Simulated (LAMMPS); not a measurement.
Consider a symmetric tilt boundary about [1-10] in Pd (fcc), boundary plane (114) of one grain on (-1-14) of the other (0 K).

Level of theory: classical force field (static), pair style meam, file library.meam (library.meam-Pd), run in LAMMPS.

boundary energy (lowest found): 0.761 J/m²
excess volume: 0.29 Å
Σ: 9
rotation about the axis: 38.94 °
disorientation (full cubic symmetry): 38.94 °
largest excess energy of an atom: 0.23 eV
lattice constant at 0 K: 3.890 Å
cost: around 80 core-seconds (rough)

Potential: file library.meam of the LAMMPS distribution; its header cites Baskes, Phys Rev B, 46, 2727-2742 (1992).

Caution: the potential MEAM library.meam-Pd is a first-neighbour MEAM set with a 4 Å cutoff, used here without a parameter file and away from the static properties it was fitted to. Caution: the lowest energy was reached by 1 of 61 starts, so a lower structure may have been missed.
